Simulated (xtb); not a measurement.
xtb 6.7.1, GFN2-xTB: Cd(hfac)(fmdH) (FC(F)(F)C1=CC(=[O]->[Cd]2([NH]C=[NH]->2)[O]1)C(F)(F)F), 21 atoms. The geometry is a generated start, not checked to be a minimum at this level.

- method: GFN2-xTB
- --acc: 1 (default)
- --etemp (K): 300 (default)
- detailed input (--input): none: ANC optimiser, Lindh (1995) Hessian, microcycle=20, maxdispl=1.0, hlow=0.01 (default)
- basis functions: 72
- valence electrons: 94

```xyz
21

Cd    -0.4216     1.1717     1.0421
F      3.2933    -1.7620     0.5792
C      2.8752    -1.3244    -0.6147
F      2.9534    -2.3592    -1.4581
F      3.7589    -0.4118    -1.0354
C      1.4584    -0.7038    -0.4961
C      0.4693    -1.2154    -1.3347
C     -0.8515    -0.7613    -1.3030
C     -1.7902    -1.4573    -2.3245
F     -3.0342    -0.9915    -2.2506
F     -1.3667    -1.2776    -3.5845
F     -1.8441    -2.7825    -2.1231
O     -1.3790     0.1053    -0.5829
O      1.3765     0.2042     0.3565
H      0.7240    -2.0000    -2.0295
C     -1.0592     2.6455     2.9261
N     -1.0420     1.3451     3.0621
N     -0.7356     3.1391     1.7590
H     -1.3349     3.2987     3.7569
H     -1.2873     0.9902     3.9781
H     -0.7627     4.1471     1.6769
```

Charge 0 and multiplicity 1 are set for this test and not shown to be the ground state.

The structure is relaxed from this start with --opt LEVEL for the levels crude, sloppy, loose, lax, normal, tight, vtight, extreme, once each. Up to the end of the extreme run atoms move by at most 0.89 Å along an axis.

Q: What is the loosest level that ends within 5 meV of the extreme run, and how many cycles does it take?

A: normal: 46 cycles against 67, ending 0.65 meV above.

| level | cycles | energy above the extreme run (meV) | gradient norm (eV/Å) |
|---|---|---|---|
| crude | 1 | 19 | 0.16 |
| sloppy | 1 | 19 | 0.16 |
| loose | 1 | 19 | 0.16 |
| lax | 2 | 19 | 0.076 |
| normal | 46 | 0.65 | 0.027 |
| tight | 55 | 0.13 | 0.0097 |
| vtight | 65 | under 0.01 | 0.0024 |
| extreme | 67 | — | 0.0023 |
